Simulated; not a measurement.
The reference is an 8-atom supercell of ZnCu2SnSe4 (space group I-4, No. 82; a = 5.7637 Å, c = 11.5262 Å) at its relaxed geometry.

Level of theory: Kohn–Sham DFT with the PBE functional, run with PAW and 420 eV plane waves, no spin-orbit coupling, earlier PAW set.

Base values:

| Quantity | Result |
|---|---|
| Pressure | 0.0 GPa |

One thing is altered: one Zn atom is replaced by Sn, atoms relaxed at fixed cell, starting from a slightly rattled geometry.

Task: What happens to the largest displacement of a host atom from its site in the perfect cell, pressure and shift of the substituted atom off its lattice site?

Result: The largest displacement of a host atom from its site in the perfect cell is 0.65 Å; the pressure goes from zero to 4.5 GPa; the shift of the substituted atom off its lattice site comes out as 0.47 Å.

In so small a cell the defect repeats every few ångströms: this is an ordered compound, not a dilute defect. A case with no gap was solved on a k-mesh chosen for an insulator, which is coarse for it. The final runs are not spin-polarised. Gaps under 0.05 eV, about the width of the smearing, are given as zero. The defect cell is not spin-polarised.
